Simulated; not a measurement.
Functionals compared on a constructed model of the (111) surface of diamond, full Sb adlayer on top sites (bottom of the slab: 1 H on 1 bottom site), in the program (plane waves, PAW). The structure was relaxed with PBE; the other rows are single points on it. Cutoff 420 eV (500 eV for r2SCAN).

Model: 10-atom slab, 10.1 Å thick at the start with caps and adatoms (thin: gaps and levels are the slab's own), 12x12x1 mesh, Fermi-Dirac 0.025 eV, dipole correction, 2 atoms held, the rest relaxed; start symmetry kept, larger cells not searched; no spin (no spin-polarised run to compare, though such a face may carry moments), no spin-orbit, no U. The slab shows no gap on its mesh. It is one candidate, not shown to be the stable structure of the face. These notes are the PBE run's.

| functional | work function of the top face (eV) | rough cost of the single point |
|---|---|---|
| PBE | 3.62 | – |
| r2SCAN | … | very roughly 23 core-seconds |

What belongs in the gaps?


- r2SCAN, work function of the top face (eV): 3.69

The program is a quantum-chemistry and plane-wave code.
